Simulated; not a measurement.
## PbTe, thickness series

The parent structure is PbTe in the rock salt structure (space group Fm-3m, No. 225; a = 6.569 Å). Axes: x, y, z lie along the cube axes.

Free-standing slabs (2 atom(s) a layer) normal to the z axis with 15 Å of vacuum; in-plane cell held at bulk.

Method: Kohn–Sham DFT with the PBE functional, run with PAW and 420 eV plane waves, no spin-orbit coupling, earlier PAW set.

Candidates:
(a) 3 layers
(b) 2 layers
(c) 6 layers
(d) 4 layers

Before the change:

Band gap: 0.83 eV

### Question
Order them by band gap, highest first.

### Answer
(b) 2 layers (1.28 eV), (d) 4 layers (1.19 eV), (c) 6 layers (1.09 eV), (a) 3 layers (0.90 eV)

With Pb and Te present, leaving out spin-orbit coupling can change the band edges. Gaps are read on the SCF mesh and a high-symmetry path. Stability against distortions was not tested.
